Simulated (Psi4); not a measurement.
Psi4 1.11, TPSS/def2-svp: CN[Si@]1(C)C[Si@@H](O)C1, 21 atoms. The geometry is a generated start, not checked to be a minimum at this level.

- task: gradient
- method: tpss
- basis: def2-svp
- memory: 7 GB
- scf_type: df (default)
- guess: auto, which took SAD (default)
- diis_max_vecs: 10 (default)
- scf_initial_accelerator: adiis (default)
- e_convergence: 1e-08 (default)
- d_convergence: 1e-08 (default)
- basis functions (reference run): 185
- grid points (reference run): 3739394

```xyz
21

C     -2.7605    -0.6806    -0.8969
N     -1.3290    -0.8717    -1.0775
Si    -0.1184     0.0585    -0.3403
C     -0.2615     1.8463    -0.6886
C      0.0725    -0.3272     1.4898
Si     1.9409    -0.3541     1.1894
O      2.7261     1.0560     1.5491
C      1.6068    -0.6204    -0.6559
H     -3.3081    -1.3671    -1.5509
H     -3.0678     0.3368    -1.1625
H     -3.0647    -0.8843     0.1355
H     -1.1202    -1.8633    -0.9738
H      0.5389     2.4274    -0.2198
H     -1.2097     2.2520    -0.3208
H     -0.2182     2.0491    -1.7636
H     -0.3301    -1.2971     1.7913
H     -0.2738     0.4484     2.1756
H      2.6423    -1.4875     1.8295
H      3.6690     0.9808     1.7687
H      2.2332    -0.0299    -1.3274
H      1.6322    -1.6721    -0.9507
```
Charge 0, spin multiplicity 1.

Differences are taken against the run with dft_radial_points = 200, dft_spherical_points = 974, dft_pruning_scheme = none (default); no run here is proven converged. Single runs; times are not shown.

Settings tried, all else as in the reference:
- dft_radial_points = 99, dft_spherical_points = 590
- dft_radial_points = 150, dft_spherical_points = 770
- dft_radial_points = 75 (default), dft_spherical_points = 302 (default), dft_pruning_scheme = robust
- dft_radial_points = 99, dft_spherical_points = 590, dft_pruning_scheme = treutler
- dft_radial_points = 75 (default), dft_spherical_points = 434
- dft_radial_points = 25, dft_spherical_points = 50
- dft_radial_points = 75 (default), dft_spherical_points = 302 (default)
- dft_radial_points = 99, dft_spherical_points = 590, dft_pruning_scheme = robust
- dft_radial_points = 50, dft_spherical_points = 194
- dft_radial_points = 35, dft_spherical_points = 110
- dft_radial_points = 75 (default), dft_spherical_points = 302 (default), dft_pruning_scheme = treutler

Problem. Which settings reproduce the reference to 10 meV/atom in energy, 100 meV/Å in forces (largest component)?

Solution. Within it: dft_radial_points = 150, dft_spherical_points = 770; dft_radial_points = 99, dft_spherical_points = 590; dft_radial_points = 99, dft_spherical_points = 590, dft_pruning_scheme = robust; dft_radial_points = 75 (default), dft_spherical_points = 434; dft_radial_points = 75 (default), dft_spherical_points = 302 (default); dft_radial_points = 75 (default), dft_spherical_points = 302 (default), dft_pruning_scheme = robust; dft_radial_points = 50, dft_spherical_points = 194; dft_radial_points = 99, dft_spherical_points = 590, dft_pruning_scheme = treutler; dft_radial_points = 75 (default), dft_spherical_points = 302 (default), dft_pruning_scheme = treutler; dft_radial_points = 35, dft_spherical_points = 110. Outside: dft_radial_points = 25, dft_spherical_points = 50.

| setting | grid points | energy against the reference | difference in forces (largest component) |
|---|---|---|---|
| the reference | 3739394 | — | — |
| dft_radial_points = 150, dft_spherical_points = 770 | 2232352 | under 0.001 meV/atom | 0.93 meV/Å |
| dft_radial_points = 99, dft_spherical_points = 590 | 1133247 | +0.0011 meV/atom | 1.3 meV/Å |
| dft_radial_points = 99, dft_spherical_points = 590, dft_pruning_scheme = robust | 786641 | +0.0011 meV/atom | 1.3 meV/Å |
| dft_radial_points = 75 (default), dft_spherical_points = 434 | 635015 | +0.0027 meV/atom | 1.8 meV/Å |
| dft_radial_points = 75 (default), dft_spherical_points = 302 (default) | 442211 | +0.012 meV/atom | 5.4 meV/Å |
| dft_radial_points = 75 (default), dft_spherical_points = 302 (default), dft_pruning_scheme = robust | 300795 | +0.012 meV/atom | 5.5 meV/Å |
| dft_radial_points = 50, dft_spherical_points = 194 | 192659 | +0.50 meV/atom | 16 meV/Å |
| dft_radial_points = 99, dft_spherical_points = 590, dft_pruning_scheme = treutler | 580505 | −0.12 meV/atom | 20 meV/Å |
| dft_radial_points = 75 (default), dft_spherical_points = 302 (default), dft_pruning_scheme = treutler | 239811 | −0.091 meV/atom | 23 meV/Å |
| dft_radial_points = 35, dft_spherical_points = 110 | 76776 | −7.0 meV/atom | 62 meV/Å |
| dft_radial_points = 25, dft_spherical_points = 50 | 25048 | +59 meV/atom | 670 meV/Å |

Total energies are compared; such shifts often cancel in part in energy differences. The gradients leave out the derivatives of the grid weights. The tolerance is a choice made for this comparison.
